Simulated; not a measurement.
**By hand: surface energy of the Mo(100) slab, the mean of its two faces**

Subject: the surface energy of the Mo(100) slab, the mean of its two faces. Reaction: 9 Mo (bcc) → cell A.

A: a slab of Mo (bcc, Im-3m) cut along (100), 9 atoms, square cell of 3.16 Å (10.0 Å²), symmetry P4/mmm, 12.3 Å thick under 16 Å of vacuum, in-plane vectors held at the crystal's; planes from bottom to top: Mo × 9; all atoms within 0.5 Å of the crystal's sites, so no reconstruction; spin state with PBE: run without spin.

Setting: static, neutral cells (PAW) whose structures rest at the PBE level. The program runs with its PAW set soft_1. Other levels take these structures. The lattices are those relaxed with PBE, so at other levels the solids can be strained, which adds to the spread. A dispersion term (D3(BJ), or D4 for r2SCAN) was computed beside these levels and is taken off wherever the name lacks it.

Total energies of the cells in eV, at zero smearing width. They compare only within one column; the weights balance every element.

```
cell             atoms  weight           PBE     r2SCAN+D4
---------------  -----  ------  ------------  ------------
A: Mo(100) slab      9      +1  -44600.44873  -44705.70871
Mo (bcc)             1      −9   -4956.05570   -4967.82116
```

PBE: (-44600.44873) − 9 × (-4956.05570) = 4.0526 eV; dividing by 2 × 9.993 Å² and converting at 16.022 J/m² per eV/Å² gives 3.25 J/m².

r2SCAN+D4: (-44705.70871) − 9 × (-4967.82116) = 4.6817 eV; dividing by 2 × 9.993 Å² and converting at 16.022 J/m² per eV/Å² gives 3.75 J/m².
